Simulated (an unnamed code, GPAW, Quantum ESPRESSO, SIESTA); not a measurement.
**Lu (P1, 4 atoms in the cell) computed with different codes at matched settings**

Self-consistent single point.

```xyz
4
Lattice="3.4926 0.0000 0.0000 -1.7463 3.0247 0.0000 0.0000 0.0000 11.2376" Properties=species:S:1:pos:R:3 pbc="T T T"
Lu    -0.0577    -0.0478    -0.0047
Lu    -0.0254    -0.0077     5.6912
Lu     0.0701     2.0330     2.7763
Lu     1.7594     1.0472     8.3936
```

Shared settings, as the unnamed code writes them: kpoints.mp_grid.grid = 4 4 2; scf.occupations.method = gaussian; scf.occupations.width = 0.1 eV. Potentials and cutoffs stand in the table.

```tsv
code	model	pressure (GPa)	largest force (eV/Å)	cutoff
GPAW	PBE, GPAW PAW datasets PBE (gpaw-data 1.0.1)	-0.74	0.371	800 eV
unnamed code	PBE, default PAW files	-0.87	0.365	420 eV
Quantum ESPRESSO	PBE, PSlibrary PAW (PBE) pseudopotentials	-0.57	0.364	50 Ry
SIESTA	GGA PBE, numerical atomic orbitals TZP, PseudoDojo PBE standard norm-conserving potentials (rewritten from UPF to PSML)	-3.16	0.295	grid 350 Ry
```

Size of the force on each atom (eV/Å): Sizes of forces hide their directions.

| code | Lu1 | Lu2 | Lu3 | Lu4 |
|---|---|---|---|---|
| GPAW | 0.254 | 0.371 | 0.295 | 0.317 |
| unnamed code | 0.247 | 0.365 | 0.289 | 0.310 |
| Quantum ESPRESSO | 0.242 | 0.364 | 0.285 | 0.306 |
| SIESTA | 0.246 | 0.295 | 0.256 | 0.288 |

On the unnamed code's run: spin-orbit coupling is off.

The spread over the programs that give each value: pressure within 2.59 GPa; largest force within 0.076 eV/Å.

SIESTA uses small atom-centred bases, whose incompleteness enters pressures, forces and empty levels differently from a plane-wave cutoff. The unnamed code's pressure is given at a fixed set of plane waves, as the other plane-wave codes print theirs; with its correction for the finite basis it is -0.83 GPa. In the pressure, SIESTA (by 2.41) lies more than 1 GPa from the median of the plane-wave programs.

On the base mesh (5 5 2) the same programs gave: the unnamed code pressure -0.89 GPa; Quantum ESPRESSO pressure -0.62 GPa; GPAW pressure -0.82 GPa; SIESTA pressure -3.16 GPa.

The starting cell was generated: these elements placed on a structure prototype, without a prior relaxation; it need not be a known phase or ordering of this composition. Its atoms were displaced at random from the sites of space group no. 194.

Left out of this page: Elk (not drawn, or without a comparable value).

Keys are those of the unnamed code.
